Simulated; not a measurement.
```yaml
crystal:
  lattice:
    - [17.00000, 0.00000, 0.00000]
    - [0.00000, 17.00000, 0.00000]
    - [0.00000, 0.00000, 5.90819]
  atoms:
    - { symbol: Pb, position: [0.33514, 0.33514, 0.00000] }
    - { symbol: S, position: [0.33213, 0.33213, 0.50000] }
    - { symbol: S, position: [0.32554, 0.50000, 0.00000] }
    - { symbol: Pb, position: [0.32525, 0.50000, 0.50000] }
    - { symbol: Pb, position: [0.33514, 0.66486, 0.00000] }
    - { symbol: S, position: [0.33213, 0.66787, 0.50000] }
    - { symbol: S, position: [0.50000, 0.32554, 0.00000] }
    - { symbol: Pb, position: [0.50000, 0.32525, 0.50000] }
    - { symbol: Pb, position: [0.50000, 0.50000, 0.00000] }
    - { symbol: S, position: [0.50000, 0.50000, 0.50000] }
    - { symbol: S, position: [0.50000, 0.67446, 0.00000] }
    - { symbol: Pb, position: [0.50000, 0.67475, 0.50000] }
    - { symbol: Pb, position: [0.66486, 0.33514, 0.00000] }
    - { symbol: S, position: [0.66787, 0.33213, 0.50000] }
    - { symbol: S, position: [0.67446, 0.50000, 0.00000] }
    - { symbol: Pb, position: [0.67475, 0.50000, 0.50000] }
    - { symbol: Pb, position: [0.66486, 0.66486, 0.00000] }
    - { symbol: S, position: [0.66787, 0.66787, 0.50000] }
```

The numbers are results of PBE (plane waves to 420 eV, PAW), not measurements. Mesh 1×1×6. No spin polarisation. One-dimensional cell, images about 11 Å apart. An idealised model, cut from the bulk lattice. Only distortions within the start's symmetry and period were free. Values not marked SOC lack spin–orbit coupling. On relaxing, bonds broke or formed, so the name tells the start alone.

Tabulate the two highest filled and two lowest empty levels along the axis, from the valence top.


```tsv
k (2π/c)	v2 (eV)	v1 (eV)	c1 (eV)	c2 (eV)
0.000	-0.44	-0.42	1.98	2.04
0.042	-0.44	-0.43	1.97	2.03
0.083	-0.43	-0.43	1.94	2.00
0.125	-0.43	-0.42	1.90	1.95
0.167	-0.44	-0.40	1.85	1.88
0.208	-0.43	-0.38	1.80	1.80
0.250	-0.38	-0.35	1.72	1.72
0.292	-0.31	-0.31	1.63	1.63
0.333	-0.23	-0.23	1.54	1.54
0.375	-0.12	-0.12	1.46	1.46
0.417	-0.03	-0.03	1.39	1.39
0.458	-0.01	-0.01	1.35	1.35
0.500	-0.04	0.00	1.34	1.34
```
